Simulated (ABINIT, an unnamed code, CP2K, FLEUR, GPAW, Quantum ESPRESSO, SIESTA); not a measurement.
**One structure in several programs: Nb2CuSe4 (P3m1, 7 atoms in the cell)**

Self-consistent single point.

```yaml
crystal:
  lattice:
    - [3.56073, 0.00000, 0.00000]
    - [-1.78036, 3.08368, 0.00000]
    - [0.00000, 0.00000, 13.99414]
  atoms:
    - { symbol: Nb, position: [0.00000, 0.00000, 0.25372] }
    - { symbol: Nb, position: [0.66667, 0.33333, 0.74894] }
    - { symbol: Cu, position: [0.00000, 0.00000, 0.03658] }
    - { symbol: Se, position: [0.00000, 0.00000, 0.63212] }
    - { symbol: Se, position: [0.66667, 0.33333, 0.37168] }
    - { symbol: Se, position: [0.66667, 0.33333, 0.13232] }
    - { symbol: Se, position: [0.00000, 0.00000, 0.86864] }
```

All programs got the same cell, k-point mesh and kind of occupations (in the unnamed code's words: kpoints.mp_grid.grid = 5 5 2; scf.occupations.method = gaussian; scf.occupations.width = 0.2 eV); potentials, basis and cutoffs are each program's usual ones.

```
code                                                                                                                                 model  pressure (GPa)  largest force (eV/Å)  k-points           cutoff
----------------  ------------------------------------------------------------------------------------------------------------------------  --------------  --------------------  --------  ---------------
ABINIT                                                                                                  LDA (PW92), PAW (JTH v2.0 LDA PAW)           -8.47                 0.757        10           816 eV
GPAW                                                                         LDA (Perdew-Wang 92), GPAW PAW datasets LDA (gpaw-data 1.0.1)           -8.73                 0.804        10           800 eV
SIESTA            LDA PW92, numerical atomic orbitals DZP, PseudoDojo LDA standard norm-conserving potentials (rewritten from UPF to PSML)           -5.36                 0.210        28      grid 300 Ry
CP2K                                                  LDA (Pade form), GPW, DZVP-MOLOPT-SR-GTH basis, GTH-PADE potentials (GTH_POTENTIALS)           -8.11                 0.734        26      grid 600 Ry
FLEUR                                                         LDA (Perdew-Zunger), all-electron FLAPW (FLEUR), scalar-relativistic valence               –                 0.678        10  Kmax 3.9 1/bohr
unnamed                                                                                                LDA (PW92), PAW files made with PBE           -8.49                 0.757        10          default
Quantum ESPRESSO                                                                       LDA (PZ), GBRV 1.5 ultrasoft (LDA) pseudopotentials           -8.57                 0.746        10            50 Ry
```

Size of the force on each atom (eV/Å): Sizes of forces hide their directions.

```
code                Nb1    Nb2    Cu3    Se4    Se5    Se6    Se7
----------------  -----  -----  -----  -----  -----  -----  -----
ABINIT            0.003  0.173  0.162  0.697  0.757  0.091  0.362
GPAW              0.003  0.167  0.148  0.749  0.804  0.165  0.428
SIESTA            0.069  0.210  0.015  0.052  0.139  0.151  0.067
CP2K              0.045  0.196  0.200  0.684  0.734  0.179  0.482
FLEUR             0.005  0.172  0.129  0.616  0.678  0.037  0.290
unnamed           0.004  0.171  0.158  0.697  0.757  0.074  0.338
Quantum ESPRESSO  0.011  0.175  0.154  0.687  0.746  0.089  0.348
```

A dash marks a value that a program does not give, or that is left out as unsure.

The spread over the programs that give each value: pressure within 3.37 GPa; largest force within 0.594 eV/Å.

The starting cell comes from a database of computed structures (which also holds hypothetical and non-ambient phases and stackings), without a prior relaxation at this level. Its lattice was rescaled by a random factor within 2.5 % of one. On the unnamed code's run: Spin polarisation is off; with an odd number of electrons in the cell that forces a metal, and a magnetic state may lie lower. In the base run, with a pressure of about -8 GPa the cell is away from its equilibrium volume at this level. Without a gap this mesh is coarse (it stands for a supercell whose shortest vector is 18 Å).

**Question.** Why do the programs differ, and what cannot be compared?

**Answer.** Differences of this kind can come from the potentials, where these differ, and from what each basis and cutoff leave unconverged. The valence holds different numbers of electrons (ABINIT 69, GPAW 61, SIESTA 109, CP2K 61, FLEUR 101, the unnamed code 109, Quantum ESPRESSO 69). The zero of total energies and Fermi levels follows the potentials and each program's conventions, so they are not compared here. SIESTA and CP2K use small atom-centred bases, whose incompleteness enters pressures, forces and empty levels differently from a plane-wave cutoff. FLEUR treats all electrons, but the usual bases taken here (sphere radii, linearisation, local orbitals, empty states) were not tested for convergence, so the values are no reference for the others. The unnamed code's pressure is given at a fixed set of plane waves, as the other plane-wave codes print theirs. The same LDA comes in different parametrisations, which differ slightly. The programs reduce the same mesh by symmetry to different extents, which changes the work and not the result. In the pressure, SIESTA (by 3.17) lies more than 1 GPa from the median of the plane-wave programs. Its basis and its 300 Ry grid were not tested for convergence, and the other six programs agree far better on the large forces, so SIESTA's pressure and forces here are a numerical artefact of its settings and not a result of LDA. In the force vectors, SIESTA (by 0.646), CP2K (by 0.126) and FLEUR (by 0.081) lie more than 0.08 eV/Å from the median of the plane-wave programs.

The shared mesh is coarse (it stands for a supercell whose shortest vector is 18 Å), so the values are not converged in it.

Left out of this page: Elk (not drawn, or without a comparable value).

Keys are those of the unnamed code.
